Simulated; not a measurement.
Consider FeSi$_{2}$ (space group P4/mmm, No. 123; a = 2.677 Å, c = 5.106 Å; not spin-polarised; relaxed with 0.1 eV smearing). Axes: x, y, z lie along a, b, c of the conventional cell.

The values are results of plane-wave PAW DFT at the PBEsol level (unnamed code 420 eV), no SOC, not measurements.

Perturbation: strain tensor (xx, yy, zz, yz, xz, xy) = (+0.39, +0.53, +0.84, +0.40, +0.11, +0.45) %; the atoms relax in the strained cell.

**Question.** How does this affect the energy relative to the base?

**Answer.** The energy rises by 3.2 meV/atom.

**Question.** How does this affect the stress?

**Answer.** The stress (xx, yy, zz, yz, xz, xy; compression positive) is (-2.6, -3.0, -4.8, -0.9, -0.3, -1.1) GPa.

Whether these cells are dynamically stable was not tested. Starting moments died away, wholly or in part, for the base; another magnetic solution may exist. The final runs are not spin-polarised.
